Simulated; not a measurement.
Consider a 24-atom supercell of SnO2 in the rutile structure (space group P4_2/mnm, No. 136; a = 4.769 Å, c = 3.211 Å) at its relaxed geometry.

All numbers come from an electronic-structure code, PBEsol, PAW, cutoff 420 eV, spin-orbit coupling left out, earlier PAW set.

Before the change:

| Property | Result |
|---|---|
| Mean distance from the defect site to its nearest host atoms | 2.07 Å |
| Pressure | 0.0 GPa |
| Gap of the supercell | 0.92 eV |

One thing is altered: a neutral O vacancy, atoms relaxed at fixed cell, starting from a slightly rattled geometry.

What happens to the mean distance from the defect site to its nearest host atoms, pressure and gap of the supercell?

The mean distance from the defect site to its nearest host atoms falls by 0.06 Å to 2.01 Å; the pressure goes from zero to 0.2 GPa; the gap of the supercell increases by 0.152 eV, from 0.92 eV to 1.08 eV.

The two electrons that the missing O leaves behind fill a defect band, and the gap with the vacancy runs from this band to the lowest empty one, so it is not a widening of the host's own gap. In so small a cell the defect repeats every few ångströms: this is an ordered compound, not a dilute defect. Seeded moments were not kept for O vacancy. The defect cell is spin-polarised and ends with 0.0 μB.
